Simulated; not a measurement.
We consider SnS (F-43m, No. 216; start mp-10013; another space group than a measured phase of this formula), described by HSE06 form with 20 % exact exchange (PAW).

Numerical settings: plane-wave cutoff 460 eV, 8×8×8 k mesh, Fermi–Dirac smearing 0.01 eV, scalar-relativistic PAW data made under PBE.

Cell (relaxed with PBEsol):

```yaml
crystal:
  lattice:
    - [0.00000, 3.20926, 3.20926]
    - [3.20926, 0.00000, 3.20926]
    - [3.20926, 3.20926, 0.00000]
  atoms:
    - { symbol: Sn, position: [0.00000, 0.00000, 0.00000] }
    - { symbol: S, position: [0.25000, 0.25000, 0.25000] }
```

Q: Estimate the band gap, smallest direct gap on the k points sampled and direct gap at Γ that the calculation returns.

A: 
- band gap: 0.27 eV (on the SCF k mesh)
- smallest direct gap on the k points sampled: 0.97 eV
- direct gap at Γ: 5.09 eV

Note: cell and atoms aren't relaxed at this level (pressure 1.5 GPa).

Spin–orbit coupling is not included; it can close a gap this small.

Computed values are for the static lattice.

Cost on a shared machine: very roughly 4 core-minutes.

A start named mp-… is a Materials Project structure, which can be a computed phase never made.

The program is a code for electronic structure.
